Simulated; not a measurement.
The parent structure is TaO2 in the rutile structure (space group P4_2/mnm, No. 136; a = 4.962 Å, c = 2.854 Å; a model cell, its experimental status unchecked).

All numbers come from DFT with r2SCAN, PAW potentials and a 500 eV plane-wave cutoff, without spin-orbit coupling.

For the base:

Shortest interatomic distance: 2.002 Å
Largest site moment: 0.00 μB
Magnetic state: not spin-polarised
Density: 10.06 g/cm³

It is then changed as follows: F takes the place of O on all its sites; the structure is relaxed again.

Q: What happens to the shortest interatomic distance?

A: The shortest interatomic distance goes up by 0.188 Å, from 2.002 Å to 2.190 Å.

Q: Predict the new largest site moment.

A: The largest site moment goes from zero to 0.48 μB.

Q: What does the calculation give for the magnetic state after the change?

A: The magnetic state goes from not spin-polarised to ferromagnetic.

Q: Estimate the effect on the density.

A: The density drops by 1.33 g/cm³ to 8.73 g/cm³.

The magnetic state is the one reached from the starting moments; the real material's order can differ, and small cells can't hold many antiferromagnetic ones. Whether these cells are dynamically stable was not tested. As relaxed here, TaF2 is a hypothetical phase, not in the database extracts checked. No Hubbard U is applied, and correlation can decide whether such a compound is a metal. Spin-polarised in the final run: TaF2; the other runs are not. TaF2 changed shape or symmetry markedly on relaxing and may have left the parent's structure type.
